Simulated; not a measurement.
**How the cohesive energy of zinc-blende InN (metastable phase) moves with the method**

No measured value is used here.

```csv
level (code),value (eV/atom),cell (Å³/atom)
LDA,___,15.07
PBE,3.67,16.09
PBEsol,4.07,15.50
r²SCAN,3.68,15.62
HSE06,3.52,15.47
PBE0,3.52,15.46
Hartree–Fock,___,15.53
```

Problem. Fill in the missing entries.

Solution. 
- LDA, value (eV/atom): 4.60
- Hartree–Fock, value (eV/atom): 1.61

Density-functional levels without +SOC have no spin–orbit coupling, which shifts binding energies of heavy elements. Each level is taken at its own relaxed cell. Cutoffs and k meshes differ between the levels. The program's density-functional and Hartree–Fock values are scalar-relativistic unless marked +SOC, with PAW data made under PBE.
